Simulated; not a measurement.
Input for Ru-slab alone, frozen as in the stack:

Input:
```yaml
crystal:
  lattice:
    - [5.559639275, 0.0, 0.0]
    - [-2.779819637, 4.814788848, 0.0]
    - [0.0, 0.0, 35.071]
  atoms:
    - { symbol: Ru, position: [0.14034656, 0.34130066, 0.554315003] }
    - { symbol: Ru, position: [0.2009541, 0.85965344, 0.554315003] }
    - { symbol: Ru, position: [0.666666667, 0.333333333, 0.554639578] }
    - { symbol: Ru, position: [0.65869934, 0.7990459, 0.554315003] }
    - { symbol: Ru, position: [0.328816664, 0.169475321, 0.614757056] }
    - { symbol: Ru, position: [0.333333333, 0.666666667, 0.615023463] }
    - { symbol: Ru, position: [0.830524679, 0.159341342, 0.614757056] }
    - { symbol: Ru, position: [0.840658658, 0.671183336, 0.614757056] }
    - { symbol: Ru, position: [0.166666667, 0.333333333, 0.674302346] }
    - { symbol: Ru, position: [0.166666667, 0.833333333, 0.674302346] }
    - { symbol: Ru, position: [0.666666667, 0.333333333, 0.673644359] }
    - { symbol: Ru, position: [0.666666667, 0.833333333, 0.674302346] }
    - { symbol: Ru, position: [0.333333333, 0.166666667, 0.731837085] }
    - { symbol: Ru, position: [0.333333333, 0.666666667, 0.731918112] }
    - { symbol: Ru, position: [0.833333333, 0.166666667, 0.731837085] }
    - { symbol: Ru, position: [0.833333333, 0.666666667, 0.731837085] }
  symmetry: { detect: true }
basis:
  ecutwfc: 420
  ecutrho_ratio: 4
  xc_grid: 2
kpoints:
  mp_grid: { grid: [7, 7, 1] }
hamiltonian:
  xc: pbe
  dispersion: d3bj
  pseudopotentials: { kind: paw }
scf:
  n_extra_bands: 36
  occupations: { method: fermi_dirac, width: 0.05 }
output:
  forces: true
  eigenvalues: true
efield:
  axis: 3
  dipole_correction: true
```

Level of theory: PBE+D3(BJ) (plane waves to 420 eV, PAW). Spin–orbit coupling is left out; the runs are not spin-polarised. Its k-point mesh 7×7×1, Fermi–Dirac width 0.05 eV. A dipole correction is on.

Question: What does the end of the output print (band table and long remarks left out, numbers rounded to eight decimals)?

Answer: 
```
SCF converged after 9 iterations
Free energy (F): -94056.519972 eV
Harris-Foulkes:  -94056.519972 eV  (|F-HF|=1.27e-7)
Internal energy: -94056.348794 eV  (E = F + TS)
E sigma→0 (E₀):  -94056.434383 eV
Entropy (-TS):   -0.171178 eV (-10.699 meV/atom)
Fermi energy:    1.655869 eV
Dipole field:    D = 0.002099 V/Å  (p = 0.010892 e·Å, saw-weighted, corrected)
Work function:   Φ+ = 4.9522 eV   Φ− = 5.0258 eV
Levels:          The Fermi level and band energies are counted from a zero that moves with the ramp; work functions are not
--- Per-component energies (eV) ---
  E_band       = -6386.868009
  E_kinetic    = 8196.637864
  E_local      = -784340.564989  (includes V_loc(G=0)·N_el)
  E_nonlocal   = 5497.542880
  E_hartree    = 385805.456468
  E_xc         = -3029.029430
  E_vxc        = -3800.305800  (∫ρ·V_xc dr)
  E_paw        = -55374.159605  (= ΣΔE_a)
  E_vpaw       = -3551.076270  (= ΣTr[D̂ρ^β])
  E_aug_tail   = -0.002846  (compensation charges beyond the density's cutoff)
  E_efield     = 0.000011  (sawtooth field / dipole correction)
  E_vefield    = -0.012929  (∫n·V_field dr)
  E_ewald      = 349194.786264
  E_disp       = -7.015411  (pairwise vdW)
  E_smearing   = -0.171178  (= −TS)
  E_closure    = 0.000000  (closes the sum)
  Σ components = -94056.519972   (vs F -94056.519972, Δ=0.00e0)
--- Forces (eV/Å), atoms counted from 1 ---
  atom   1  Ru     0.42978341    -0.11479515     0.68732740
  atom   2  Ru    -0.31430722    -0.31480577     0.68732740
  atom   3  Ru    0.00000000    0.00000000     0.76373393
  atom   4  Ru    -0.11547618     0.42960092     0.68732740
  atom   5  Ru     0.06938469     0.10614948    -0.80759425
  atom   6  Ru     0.00000000     0.00000000    -1.02505030
  atom   7  Ru    -0.12662049     0.00701417    -0.80759425
  atom   8  Ru     0.05723580    -0.11316365    -0.80759425
  atom   9  Ru    -0.06926714     0.04520694     0.09480830
  atom  10  Ru     0.07378393     0.03738363     0.09480830
  atom  11  Ru    0.00000000    0.00000000     0.19388890
  atom  12  Ru    -0.00451679    -0.08259057     0.09480830
  atom  13  Ru    -0.01591477     0.05484223     0.03774741
  atom  14  Ru    0.00000000     0.00000000     0.03057512
  atom  15  Ru    -0.03953738    -0.04120371     0.03774741
  atom  16  Ru     0.05545215    -0.01363852     0.03774741
  max |Σ_I F_I| component: 1.42e-5 eV/Å
```

Cost: very roughly 2.2 core-minutes.
